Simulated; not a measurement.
## A computed series for AlP: alloy series

Base system: AlP in the zinc blende structure (space group F-43m, No. 216).

```yaml
crystal:
  lattice:
    - [0.00000, 2.73931, 2.73931]
    - [2.73931, 0.00000, 2.73931]
    - [2.73931, 2.73931, 0.00000]
  atoms:
    - { symbol: P, position: [0.25000, 0.25000, 0.25000] }
    - { symbol: Al, position: [0.00000, 0.00000, 0.00000] }
```

The other end (x = 1) is BP in the zinc blende structure (space group F-43m, No. 216): 11.67 Å³/atom, gap 1.41 eV.

B replaces a fraction x of Al; each row is one arrangement (x, atoms in the cell, starting space group or random), fully relaxed.

Method: r2SCAN (PAW, no SOC).

Candidates:
(a) x(B) = 0.25, 8 atoms, Amm2
(b) x(B) = 0.333, 6 atoms, P3m1
(c) x(B) = 0.667, 6 atoms, I-4m2
(d) x(B) = 0.5, 8 atoms, Pmn2_1
(e) x(B) = 0.5, 8 atoms, I-42d

Base values:

* **Band gap**: 1.93 eV

Task: Order them by band gap, highest first.

Result: (b) x(B) = 0.333, 6 atoms, P3m1 (1.36 eV), (a) x(B) = 0.25, 8 atoms, Amm2 (1.27 eV), (e) x(B) = 0.5, 8 atoms, I-42d (1.13 eV), (c) x(B) = 0.667, 6 atoms, I-4m2 (0.87 eV), (d) x(B) = 0.5, 8 atoms, Pmn2_1 (0.79 eV)

These are small ordered cells, not random alloys; other orderings at the same x differ. Stability against distortions was not tested.
